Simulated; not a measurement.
The reference is TiS2 in the CdI2 type structure (space group P-3m1, No. 164; a = 3.410 Å, c = 5.741 Å; layered, stacked along the Cartesian z axis).

Structures relaxed with r2SCAN+rVV10, PAW, 500 eV (scalar-relativistic without spin-orbit coupling).

Base:

Simulated powder pattern, Cu Kα1, λ = 1.54056 Å (kinematic, ideal powder, no thermal factors, no anomalous dispersion; the 10 strongest lines at most, above 2 %, up to 2θ = 90°):

| 2θ (°) | I/Imax (%) | hkl |
|---|---|---|
| 15.42 | 59 | (001) |
| 34.11 | 100 | (011) |
| 43.95 | 55 | (012) |
| 53.72 | 28 | (110) |
| 56.24 | 9.4 | (111) |
| 57.33 | 21 | (103) |
| 65.18 | 13 | (201) |
| 71.84 | 11 | (202) |
| 89.10 | 13 | (114) |
| 89.34 | 11 | (121) |

Modification: a fraction x = 0.5 of the S sites is given to Te, ordered in a cell of 6 atoms (starting symmetry P-3m1) and fully relaxed.

Starting cell:

```xyz
6
Lattice="-1.8158 -3.1451 0.0000 -1.8158 3.1451 0.0000 0.0000 0.0000 -12.2279" Properties=species:S:1:pos:R:3 pbc="T T T"
Ti     0.0000     0.0000     0.0000
Ti     0.0000     0.0000    -6.1140
S     -1.8158    -1.0484   -10.7305
Te    -1.8158    -1.0484    -4.6166
Te    -1.8158     1.0484    -7.6113
S     -1.8158     1.0484    -1.4974
```

Question: How do the reflections move or split?

Answer: 
Simulated powder pattern, Cu Kα1, λ = 1.54056 Å (kinematic, ideal powder, no thermal factors, no anomalous dispersion; the 10 strongest lines at most, above 2 %, up to 2θ = 90°):

```
2θ (°)  I/Imax (%)    hkl
------  ----------  -----
7.07            57  (001)
21.32           21  (003)
29.79           29  (101)
32.33          100  (012)
41.09           37  (104)
46.74           16  (015)
51.23           26  (110)
53.01           12  (106)
61.88           14  (202)
84.40           12  (122)
```

The indices refer to each structure's own conventional cell; one index is shown for lines that coincide.

These are small ordered cells, not random alloys; other orderings at the same x differ. Whether these cells are dynamically stable was not tested. All final runs are without spin polarisation.
